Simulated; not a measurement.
Base system: GaN in the zinc blende structure (space group F-43m, No. 216).

```
GaN
1.0
    0.00000     2.27425     2.27425
    2.27425     0.00000     2.27425
    2.27425     2.27425     0.00000
Ga N
1 1
Direct
  0.00000   0.00000   0.00000
  0.25000   0.25000   0.25000
```

Cartesian axes are those of the cell as printed.

Computed with PBE/PAW, no spin-orbit coupling.

Strains are applied to the cell and any free atomic positions relax.

One change was made to it. Results:

```tsv
quantity	base	after
valence-band top at Γ (three highest levels, from the VBM)	0.00, 0.00, 0.00 eV	0.00, -0.09, -0.09 eV
electron mass	0.14 mₑ (at Γ)	0.15 mₑ (at Γ)
energy relative to the base (free energy F)	0 meV/atom	+3.8 meV/atom
shortest interatomic distance	197.0 pm	195.7 pm
band gap	1.54 eV	1.61 eV
```

Which of these changes matches the shifts?
A) uniaxial strain ε_zz = −1.50 %
B) uniaxial strain ε_zz = −2.00 %
C) uniaxial strain ε_zz = −0.50 %

B, uniaxial strain ε_zz = −2.00 %. For comparison, the valence-band top at Γ in the other runs: uniaxial strain ε_zz = −1.50 % gives 0.00, -0.07, -0.07 eV; uniaxial strain ε_zz = −0.50 % gives 0.00, -0.02, -0.02 eV.

Masses are band curvatures over ±0.01 Å⁻¹ around the edge. Whether these cells are dynamically stable was not tested. This is not the structure that GaN has at room temperature and ambient pressure.
